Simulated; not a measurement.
Base system: CdI2 in the CdI2 type structure (space group P-3m1, No. 164; a = 4.242 Å, c = 6.825 Å; layered, stacked along the Cartesian z axis).

The other end (x = 1) is GeI2 in the CdI2 type structure (space group P-3m1, No. 164; a model cell): 35.09 Å³/atom, gap 1.91 eV.

Computed with PBE-D3(BJ)/PAW, no SOC.

Before the change:

Volume per atom: 35.45 Å³
Band gap: 2.30 eV

One thing is altered: a fraction x = 0.5 of the Cd sites is given to Ge, ordered in a cell of 12 atoms (starting symmetry P-3m1) and fully relaxed.

Starting cell:

```
CELL_PARAMETERS angstrom
     -2.11740    -3.66745     0.00000
     -2.11740     3.66745     0.00000
      0.00000     0.00000   -27.25400
ATOMIC_POSITIONS crystal
  Cd 0.00000 0.00000 0.00000
  Cd 0.00000 0.00000 0.75000
  Ge 0.00000 0.00000 0.50000
  Ge 0.00000 0.00000 0.25000
  I  0.66667 0.33333 0.93663
  I  0.66667 0.33333 0.68663
  I  0.66667 0.33333 0.43663
  I  0.66667 0.33333 0.18663
  I  0.33333 0.66667 0.81337
  I  0.33333 0.66667 0.56337
  I  0.33333 0.66667 0.31337
  I  0.33333 0.66667 0.06337
```

Question: How does this affect the volume per atom?

Answer: The volume per atom falls by 0.176 Å³, from 35.45 Å³ to 35.28 Å³.

Question: What does the calculation give for the gap character after the change?

Answer: The gap character (in this cell's own zone, which can be folded) comes out as indirect, k = (0, 0.111, 0) in the run's primitive reciprocal basis → M.

Question: Predict the new band gap.

Answer: The band gap shrinks by 0.42 eV, from 2.30 eV to 1.88 eV.

Question: Estimate the effect on the mean first-shell distances.

Answer: The mean first-shell distances comes out as Cd–I 2.996 Å (end compound 2.999 Å), Ge–I 3.003 Å (end compound 2.999 Å).

These are small ordered cells, not random alloys; other orderings at the same x differ. Spin-orbit coupling, missing from the scalar runs, can matter with I. Stability against distortions was not tested.
